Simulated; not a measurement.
# Pressure series in Mg3Sb2

Consider Mg3Sb2 (space group P-3m1, No. 164; a = 4.596 Å, c = 7.272 Å).

Cell and atoms are relaxed at each pressure.

Levels (PAW): PBE (420 eV, scalar-relativistic without spin-orbit coupling); r2SCAN (500 eV, without spin-orbit coupling).

The base cell above is that of PBE; each level relaxes its own structures.

```
case              volume per atom, PBE  volume per atom, r2SCAN
----------------  --------------------  -----------------------
pressure −2 GPa               28.08 Å³                 27.48 Å³
pressure −1 GPa               27.29 Å³                 26.79 Å³
pressure 1.8 GPa              25.57 Å³                 25.25 Å³
pressure 4.2 GPa              24.46 Å³                 24.22 Å³
pressure 9 GPa                22.78 Å³                 22.65 Å³
pressure 18 GPa               20.66 Å³                 20.61 Å³
pressure 30 GPa               18.81 Å³                 18.81 Å³
pressure 45 GPa               17.23 Å³                 17.25 Å³
pressure 60 GPa               16.09 Å³                 16.12 Å³
```

The two levels differ by at most about 0.60 Å³. They put the cases in the same order.

Load acts through the strain it causes; cell and atoms are relaxed under it. Stability against distortions was not tested. No other phases were tried under pressure. All final runs are without spin polarisation.
